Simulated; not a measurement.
**Ag under load (space group P6_3/mmc): band-structure transport figures**

Input:

```
Ag
1.0
    2.89156     0.00000     0.00000
   -1.44578     2.50416     0.00000
    0.00000     0.00000     9.38594
Ag
4
Direct
  0.00000   0.00000   0.00000
  0.00000   0.00000   0.50000
  0.33333   0.66667   0.25000
  0.66667   0.33333   0.75000
```

The numbers are results of PBEsol, rigid bands (plane waves, PAW, scalar-relativistic), not measurements. Condition of this run: hydrostatic pressure -2 GPa (the target of the relaxation). Cell: cell and atoms relaxed with PBEsol, then loaded as said.

```
Quantity                                                               Value
------------------------------------  --------------------------------------
density of states at the Fermi level       1.10 states/(eV·cell), both spins
bare Sommerfeld coefficient                        0.65 mJ/(mol of atoms·K²)
Drude plasma energy                                                   8.9 eV
root-mean-square Fermi velocity                                    1.4e6 m/s
resistivity times τ                   6.2 (x), 6.2 (y), 6.1 (z) ×10⁻²² Ω·m·s
```

A metal at this level (no band gap); rigid bands, thermally averaged at 300 K, both spins. Spin-orbit coupling is left out. τ is one relaxation time for all states.

Ag under load (space group P6_3/mmc) is not the form stable at room temperature and pressure; it is a metastable, high-pressure, high- or low-temperature or hypothetical form.
